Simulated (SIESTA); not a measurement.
SIESTA run on Li₂S (Fm-3m, 3 atoms in the cell): self-consistent single point.

Computed with GGA PBEsol, numerical atomic orbitals DZP, PseudoDojo PBEsol standard norm-conserving potentials (rewritten from UPF to PSML) (SIESTA).

```yaml
crystal:
  lattice:
    - [0.00000, 2.83517, 2.83517]
    - [2.83517, 0.00000, 2.83517]
    - [2.83517, 2.83517, 0.00000]
  atoms:
    - { symbol: Li, position: [0.75000, 0.75000, 0.75000] }
    - { symbol: Li, position: [0.25000, 0.25000, 0.25000] }
    - { symbol: S, position: [0.00000, 0.00000, 0.00000] }
```

Reference input (self-consistent single point, DFT, GGA PBE, numerical atomic orbitals DZP, PseudoDojo PBE standard norm-conserving potentials (rewritten from UPF to PSML)): XC.functional = GGA; XC.authors = PBE; potentials = PseudoDojo PBE standard; PAO.BasisSize = DZP; PAO.EnergyShift = 0.01 Ry; MeshCutoff = 300 Ry; kgrid.MonkhorstPack = 7 7 7; OccupationFunction = FD; ElectronicTemperature = 20 meV; PAO.Polarization.NonPerturbative = true; MaxSCFIterations = 150; SCF.Mixer.Method = Pulay. This run's input differs from it in these lines:

```diff
@@ -1,2 +1,2 @@
-# files in the folder: Li.psml S.psml (PseudoDojo PBE standard)
+# files in the folder: Li.psml S.psml (PseudoDojo PBEsol standard)
 SystemName  Li2S
@@ -24,3 +24,3 @@
 XC.functional                GGA
-XC.authors                   PBE
+XC.authors                   PBEsol
 PAO.BasisSize                DZP
```

Output, abridged:

```
        iscf     Eharris(eV)        E_KS(eV)     FreeEng(eV)     dDmax    Ef(eV) dHmax(eV)
   scf:    1     -688.683200     -692.608808     -692.608808  0.786797 -7.405783  0.460833
   scf:    2     -692.613984     -692.611477     -692.611477  0.002664 -7.439472  0.369644
   scf:    3     -692.616937     -692.615835     -692.615835  0.012094 -7.603158  0.079557
   scf:    4     -692.616280     -692.616122     -692.616122  0.005573 -7.670900  0.014644
   scf:    5     -692.616084     -692.616109     -692.616109  0.000792 -7.662165  0.015105
   scf:    6     -692.616130     -692.616123     -692.616123  0.000435 -7.658890  0.000123
mix: Pulay -- inversion failed, > SVD [rank/size] 3 / 5
   scf:    7     -692.616123     -692.616123     -692.616123  0.000004 -7.658865  0.000013
SCF Convergence by DM+H criterion
max |DM_out - DM_in|         :     0.0000037740
max |H_out - H_in|      (eV) :     0.0000130153
SCF cycle converged after 7 iterations

Using DM_out to compute the final energy and forces

siesta: E_KS(eV) =             -692.6161

siesta: E_KS - E_eggbox =      -692.6161

siesta: Atomic forces (eV/Ang):
     1   -0.000155   -0.000155   -0.000155
     2    0.000155    0.000155    0.000155
     3   -0.000000   -0.000000   -0.000000
   Tot    0.000000    0.000000    0.000000
   Max    0.000155
   Res    0.000127    sqrt( Sum f_i^2 / 3N )
   Max    0.000155    constrained

Stress tensor Voigt[x,y,z,yz,xz,xy] (kbar):       -2.81       -2.81       -2.81       -0.34       -0.34       -0.34
(Free)E + p*V (eV/cell)     -692.5362
Target enthalpy (eV/cell)     -692.6161

   [... lines left out ...]
siesta: FreeEng =      -692.616123
siesta: Cell volume =         45.579264 Ang**3
siesta:           2.80944052          2.82488515  kBar
   [... lines left out ...]
               3dxy    3dyz    3dz2    3dxz    3dx2-y2
   3  6.327   1.521   0.130   1.568   1.568   1.568  -0.019  -0.019  -0.019
              0.005   0.005   0.007   0.005   0.007

mulliken: Qtot =       12.000

Mulliken Atomic Populations:
Atom #   charge [q] valence [e]  Species
     1     0.163448    2.836552  Li
     2     0.163448    2.836552  Li
     3    -0.326895    6.326895  S
 Total    -0.000000
```

The run converged in 7 iterations. Against the reference run the pressure goes from 1.44 to 0.28 GPa and the gap on the mesh goes from 3.602 to 3.464 eV.

The starting cell comes from a database of computed structures (which also holds hypothetical and non-ambient phases and stackings), without a prior relaxation at this level. Values carry the incompleteness of an atom-centred basis.
